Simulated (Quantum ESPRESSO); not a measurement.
Input and output of a self-consistent single point for the (001) slab of Ge2Sb2Te5 (cut from a parent of space group no. 164; 9 atoms in the cell) (Quantum ESPRESSO)

Level of theory: LDA (PZ), PSlibrary ultrasoft (LDA) pseudopotentials (plane waves; Quantum ESPRESSO 7.5).

The input file:

```fortran
&CONTROL
 calculation = 'scf'
 prefix = 'run'
 outdir = './tmp'
 pseudo_dir = './'
 verbosity = 'high'
 tprnfor = .true.
 tstress = .true.
/
&SYSTEM
 ibrav = 4
 celldm(1) = 8.05936053
 celldm(3) = 6.0896449406
 nat = 9
 ntyp = 3
 ecutwfc = 40
 ecutrho = 240
 occupations = 'smearing'
 smearing = 'marzari-vanderbilt'
 degauss = 0.019992
/
&ELECTRONS
 conv_thr = 1.0e-11
 mixing_beta = 0.4
 mixing_mode = 'local-TF'
/
ATOMIC_SPECIES
Ge    72.6300  Ge.pz-n-rrkjus_psl.1.0.0.UPF
Sb   121.7600  Sb.pz-n-rrkjus_psl.1.0.0.UPF
Te   127.6000  Te.pz-n-rrkjus_psl.1.0.0.UPF
ATOMIC_POSITIONS {crystal}
Ge    0.00000000    0.00000000    0.34470400
Ge    0.00000000    0.00000000    0.57721800
Sb    0.33333333    0.66666667    0.19252000
Sb    0.66666667    0.33333333    0.72940100
Te    0.00000000    0.00000000    0.80748000
Te    0.33333333    0.66666667    0.66201900
Te    0.66666667    0.33333333    0.25990200
Te    0.33333333    0.66666667    0.39930600
Te    0.66666667    0.33333333    0.52261100
K_POINTS {automatic}
5 5 1  0 0 0
```

Output (repeated stretches shortened):

```
     file Sb.pz-n-rrkjus_psl.1.0.0.UPF: wavefunction(s)  5S renormalized
     file Te.pz-n-rrkjus_psl.1.0.0.UPF: wavefunction(s)  5S renormalized
     G-vector sticks info
     --------------------
     sticks:   dense  smooth     PW     G-vecs:    dense   smooth      PW
     Sum        1069     721    211               173331    94349   14585

     bravais-lattice index     =            4
     lattice parameter (alat)  =       8.0594  a.u.
     unit-cell volume          =    2760.7327 (a.u.)^3
     number of atoms/cell      =            9
     number of atomic types    =            3
     number of electrons       =        48.00
     number of Kohn-Sham states=           29
     kinetic-energy cutoff     =      40.0000  Ry
     charge density cutoff     =     240.0000  Ry
     scf convergence threshold =      1.0E-11
     mixing beta               =       0.4000
     number of iterations used =            8  local-TF  mixing
     Exchange-correlation= LDA
                           (   1   1   0   0   0   0   0)

     crystal axes: (cart. coord. in units of alat)
               a(1) = (   1.000000   0.000000   0.000000 )
               a(2) = (  -0.500000   0.866025   0.000000 )
               a(3) = (   0.000000   0.000000   6.089645 )

     reciprocal axes: (cart. coord. in units 2 pi/alat)
               b(1) = (  1.000000  0.577350 -0.000000 )
               b(2) = (  0.000000  1.154701  0.000000 )
               b(3) = (  0.000000 -0.000000  0.164213 )

     ./Ge.pz-n-rrkjus_psl.1.0.0.UPF
     Pseudo is Ultrasoft + core correction, Zval =  4.0
     Using radial grid of 1207 points,  4 beta functions with:
     Q(r) pseudized with 0 coefficients

     ./Sb.pz-n-rrkjus_psl.1.0.0.UPF
     Pseudo is Ultrasoft + core correction, Zval =  5.0
     Using radial grid of 1243 points,  6 beta functions with:
     Q(r) pseudized with 0 coefficients

     ./Te.pz-n-rrkjus_psl.1.0.0.UPF
   [... lines left out ...]
         4        Sb     tau(   4) = (  0.6666667  0.3333333  0.7294010  )
         5        Te     tau(   5) = (  0.0000000  0.0000000  0.8074800  )
         6        Te     tau(   6) = (  0.3333333  0.6666667  0.6620190  )
         7        Te     tau(   7) = (  0.6666667  0.3333333  0.2599020  )
         8        Te     tau(   8) = (  0.3333333  0.6666667  0.3993060  )
         9        Te     tau(   9) = (  0.6666667  0.3333333  0.5226110  )

     number of k points=     5  Marzari-Vanderbilt smearing, width (Ry)=  0.0200
                       cart. coord. in units 2pi/alat
        k(    1) = (   0.0000000   0.0000000   0.0000000), wk =   0.0800000
        k(    2) = (   0.0000000   0.2309401   0.0000000), wk =   0.4800000
        k(    3) = (   0.0000000   0.4618802   0.0000000), wk =   0.4800000
        k(    4) = (   0.2000000   0.3464102   0.0000000), wk =   0.4800000
        k(    5) = (   0.2000000   0.5773503   0.0000000), wk =   0.4800000

     Dense  grid:   173331 G-vectors     FFT dimensions: (  40,  40, 243)

     Smooth grid:    94349 G-vectors     FFT dimensions: (  36,  36, 200)

     Initial potential from superposition of free atoms

     starting charge      47.9968, renormalised to      48.0000

     negative rho (up, down):  5.829E-06 0.000E+00
     Self-consistent Calculation

     iteration #  1     ecut=    40.00 Ry     beta= 0.40
     Davidson diagonalization with overlap

---- Real-time Memory Report at c_bands before calling an iterative solver
           604 MiB given to the printing process from OS
           146 MiB allocation reported by mallinfo(arena+hblkhd)
------------------
     ethr =  1.00E-02,  avg # of iterations =  2.0

     total energy              =    -206.82743669 Ry
     estimated scf accuracy    <       1.58633155 Ry

     iteration #  2     ecut=    40.00 Ry     beta= 0.40
     Davidson diagonalization with overlap

---- Real-time Memory Report at c_bands before calling an iterative solver
           676 MiB given to the printing process from OS
           169 MiB allocation reported by mallinfo(arena+hblkhd)
------------------
     ethr =  3.30E-03,  avg # of iterations =  1.0

     negative rho (up, down):  1.350E-05 0.000E+00

     total energy              =    -206.78948110 Ry
     estimated scf accuracy    <       1.05451210 Ry

   [... lines left out ...]
     estimated scf accuracy    <       0.65171425 Ry

   [... 23 blocks of this kind left out ...]

     iteration # 27     ecut=    40.00 Ry     beta= 0.40
     Davidson diagonalization with overlap

---- Real-time Memory Report at c_bands before calling an iterative solver
           707 MiB given to the printing process from OS
           192 MiB allocation reported by mallinfo(arena+hblkhd)
------------------
     ethr =  1.36E-13,  avg # of iterations =  2.0

     negative rho (up, down):  2.261E-06 0.000E+00

     total energy              =    -206.85097561 Ry
     estimated scf accuracy    <          1.1E-11 Ry

     iteration # 28     ecut=    40.00 Ry     beta= 0.40
     Davidson diagonalization with overlap

---- Real-time Memory Report at c_bands before calling an iterative solver
           707 MiB given to the printing process from OS
           192 MiB allocation reported by mallinfo(arena+hblkhd)
------------------
     ethr =  1.00E-13,  avg # of iterations =  2.0

     negative rho (up, down):  2.263E-06 0.000E+00
     End of self-consistent calculation

          k = 0.0000 0.0000 0.0000 ( 11733 PWs)   bands (ev):

   -10.9977 -10.2391 -10.0841  -9.5182  -8.4383  -6.8220  -5.5627  -4.6024
    -3.8132  -0.1304   0.0213   0.0213   0.3778   0.6010   0.6010   0.8070
     0.8812   0.8812   1.1736   1.1736   1.5930   1.7199   2.1103   2.1103
     2.5610   2.7026   2.7026   3.4214   3.7812

     occupation numbers
     1.0000   1.0000   1.0000   1.0000   1.0000   1.0000   1.0000   1.0000
     1.0000   1.0000   1.0000   1.0000   1.0000   1.0000   1.0000   1.0000
     1.0000   1.0000   1.0000   1.0000   1.0310   1.0721   0.5627   0.5627
     0.0053   0.0004   0.0004   0.0000   0.0000

          k = 0.0000 0.2309 0.0000 ( 11746 PWs)   bands (ev):

   -10.6848  -9.9047  -9.7954  -9.2266  -8.2498  -6.8226  -5.6708  -5.0040
    -4.3384  -1.6531  -1.0461  -0.8377  -0.5709  -0.3587  -0.0042   0.1476
     0.2410   0.3593   0.7877   0.8442   1.2450   1.7834   2.0384   2.1744
     2.5251   3.0124   3.0633   3.7275   4.1051

     occupation numbers
     1.0000   1.0000   1.0000   1.0000   1.0000   1.0000   1.0000   1.0000
     1.0000   1.0000   1.0000   1.0000   1.0000   1.0000   1.0000   1.0000
     1.0000   1.0000   1.0000   1.0000   1.0002   1.0833   0.7585   0.3923
     0.0093   0.0000   0.0000   0.0000   0.0000

   [... 3 blocks of this kind left out ...]

     the Fermi energy is     2.1711 ev

!    total energy              =    -206.85097561 Ry
     estimated scf accuracy    <          2.3E-12 Ry
     smearing contrib. (-TS)   =      -0.00018386 Ry
     internal energy E=F+TS    =    -206.85079176 Ry

     The total energy is F=E-TS. E is the sum of the following terms:
     one-electron contribution =    -331.25681220 Ry
     hartree contribution      =     181.82430201 Ry
     xc contribution           =    -120.20574555 Ry
     ewald contribution        =      62.78746398 Ry

     convergence has been achieved in  28 iterations

     negative rho (up, down):  2.263E-06 0.000E+00

     Forces acting on atoms (cartesian axes, Ry/au):

     atom    1 type  1   force =     0.00000000    0.00000000    0.00920107
     atom    2 type  1   force =     0.00000000    0.00000000    0.00250914
     atom    3 type  2   force =     0.00000000    0.00000000    0.03637731
     atom    4 type  2   force =     0.00000000    0.00000000    0.04498711
     atom    5 type  3   force =     0.00000000    0.00000000   -0.04946198
     atom    6 type  3   force =     0.00000000    0.00000000   -0.01129387
     atom    7 type  3   force =     0.00000000    0.00000000   -0.02054570
     atom    8 type  3   force =     0.00000000    0.00000000   -0.01266591
     atom    9 type  3   force =     0.00000000    0.00000000    0.00089283

     Total force =     0.081213     Total SCF correction =     0.000002

     negative rho (up, down):  2.263E-06 0.000E+00
          total   stress  (Ry/bohr**3)                   (kbar)     P=      -37.15
  -0.00026307   0.00000000   0.00000000          -38.70        0.00        0.00
   0.00000000  -0.00026307   0.00000000            0.00      -38.70        0.00
   0.00000000   0.00000000  -0.00023150            0.00        0.00      -34.05

   JOB DONE.
```

The run converged in 28 iterations.

The starting cell comes from a database of computed structures (which also holds hypothetical and non-ambient phases and stackings), without a prior relaxation at this level. The slab is cut from that crystal, and its faces are unrelaxed. Spin polarisation is off, though cut faces can carry moments; the slab shows no gap. The cut runs through Sb–Te bonds and not through the van der Waals gap between neighbouring Te layers, which stays inside the slab, so this is not the natural cleavage surface. One face ends in Sb and the other in Te, and no dipole correction was used. Forces in this geometry exceed 1 eV/Å.

Cost on one core of a shared machine: roughly 3 min.
